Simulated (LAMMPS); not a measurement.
Symmetric tilt boundaries about [1-10] in Ag (fcc) at 0 K, each the lowest of many starting structures.

Level of theory: classical force field (static), pair style meam, file library.meam (library.meam-Ag), run in LAMMPS.

### Question
Order these cases (rotation (°) and boundary plane: 109, plane (1 1 1); 130, plane (3 3 2); 38.9, plane (1 1 4); 70.5, plane (1 1 2)) by energy, lowest first.

### Answer
109 (0.010 J/m²), 70.5 (0.325 J/m²), 38.9 (0.394 J/m²), 130 (0.501 J/m²)

Caution: the potential MEAM library.meam-Ag is a first-neighbour MEAM set with a 4 Å cutoff, used here without a parameter file and away from the static properties it was fitted to.

Caution: for some boundaries under three starts reached the lowest energy, so a lower structure may have been missed.
